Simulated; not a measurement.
Start from SnTe in the rock salt structure (space group Fm-3m, No. 225; a = 6.409 Å). Axes: x, y, z lie along the cube axes.

Structures relaxed with PBE, PAW, 420 eV (without spin-orbit coupling).

Base:

Simulated powder pattern, Co Kα, λ = 1.79026 Å (kinematic, ideal powder, no thermal factors, no anomalous dispersion; the 14 strongest lines at most, above 2 %, up to 2θ = 90°):

```tsv
2θ (°)	I/Imax (%)	hkl
32.44	100	(200)
46.53	74	(220)
57.87	26	(222)
67.92	12	(400)
77.30	34	(420)
86.35	27	(422)
```

After one change:

Simulated powder pattern, Co Kα, λ = 1.79026 Å (kinematic, ideal powder, no thermal factors, no anomalous dispersion; the 14 strongest lines at most, above 2 %, up to 2θ = 90°):

```
2θ (°)  I/Imax (%)
------  ----------
32.18          100
45.34           39
46.94           36
56.68           20
59.41          5.9
67.31           12
75.38           18
77.77           17
83.75          7.0
84.91           14
88.40          6.3
```

Task: Name the change that was made.
A) biaxial strain −2.08 %, plane normal [111], relaxed out of plane
B) biaxial strain +2.50 %, plane normal [111], relaxed out of plane
C) biaxial strain −2.50 %, plane normal [111], relaxed out of plane
D) biaxial strain +1.25 %, plane normal [111], relaxed out of plane

Result: B, biaxial strain +2.50 %, plane normal [111], relaxed out of plane. Its volume per atom is 33.76 Å³ against 32.91 Å³, and its space group is R-3m (No. 166).

Whether these cells are dynamically stable was not tested. The final runs are not spin-polarised.
